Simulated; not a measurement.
```yaml
crystal:
  lattice:
    - [2.58939, -4.48496, 0.00000]
    - [2.58837, 1.49440, 4.60545]
    - [-5.21464, -3.01068, 4.63357]
  atoms:
    - { symbol: Li, position: [0.99883, 0.45040, 0.72263] }
    - { symbol: Li, position: [0.49564, 0.94513, 0.22448] }
    - { symbol: Li, position: [0.00117, 0.45040, 0.22263] }
    - { symbol: Li, position: [0.50436, 0.94513, 0.72448] }
    - { symbol: Sb, position: [0.00089, 0.01615, 0.01097] }
    - { symbol: Nb, position: [0.50474, 0.51577, 0.49519] }
    - { symbol: Sb, position: [0.99911, 0.01615, 0.51097] }
    - { symbol: Nb, position: [0.49526, 0.51577, 0.99519] }
    - { symbol: O, position: [0.69422, 0.22018, 0.58301] }
    - { symbol: O, position: [0.19835, 0.71822, 0.08785] }
    - { symbol: O, position: [0.18155, 0.34236, 0.45713] }
    - { symbol: O, position: [0.67974, 0.84201, 0.95717] }
    - { symbol: O, position: [0.13581, 0.04369, 0.76193] }
    - { symbol: O, position: [0.62681, 0.53771, 0.26544] }
    - { symbol: O, position: [0.80165, 0.71822, 0.58785] }
    - { symbol: O, position: [0.30578, 0.22018, 0.08301] }
    - { symbol: O, position: [0.32026, 0.84201, 0.45717] }
    - { symbol: O, position: [0.81845, 0.34236, 0.95713] }
    - { symbol: O, position: [0.86419, 0.04369, 0.26193] }
    - { symbol: O, position: [0.37319, 0.53771, 0.76544] }
```

Levels used, each named beside its values: PBE (plane waves to 420 eV, PAW); PBE with spin-orbit coupling (plane waves to 420 eV, PAW); HSE06 (plane waves to 420 eV, PAW). Geometries and values that name no level are of the first. Values not marked SOC have no spin–orbit coupling; the runs are not spin-polarised. Its k-point mesh 4×4×3, Fermi–Dirac width 0.01 eV. HSE06 ran on meshes of its own (3×3×2); its edges and gaps are taken over the mesh and over extra points off it, mostly where PBE has its edges.

Problem. Give the composition and order of this alloy cell, and its volume, bond lengths and gap.

Solution. A 20-atom cell of Li(Nb,Sb)O3 started in the LiNbO3 type structure, site fractions Nb 0.500, Sb 0.500, short-range order -0.33 in the first shell of the mixed sites (0 is random, a negative value favours unlike neighbours), space group Pc at the end.
```
Item                                                                                                                                                                                                                           Value
--------------------------------------------------  --------------------------------------------------------------------------------------------------------------------------------------------------------------------------------
volume per atom                                                                                                                                                                                                             10.77 Å³
Li–O bonds                                                                                                                                                                              2.179 Å on average, from 2.003 to 2.353 (24)
Li–Nb distances (no bond)                                                                                                                                                               3.206 Å on average, from 3.002 to 3.461 (14)
O–Sb bonds                                                                                                                                                                              2.015 Å on average, from 1.977 to 2.051 (12)
Nb–O bonds                                                                                                                                                                              2.006 Å on average, from 1.851 to 2.176 (12)
cation coordination                         six O around each Li, Nb and Sb on average, as in the LiNbO3 type
PBE gap over the mesh and listed points off it                                                                                                                                                                               2.69 eV
HSE06 gap over the 3×3×2 mesh and listed points off it                                                                                                                                                                                                       4.23 eV…
PBE+SOC gap over the mesh and listed points off it                                                                                                                                                                           2.69 eV
```
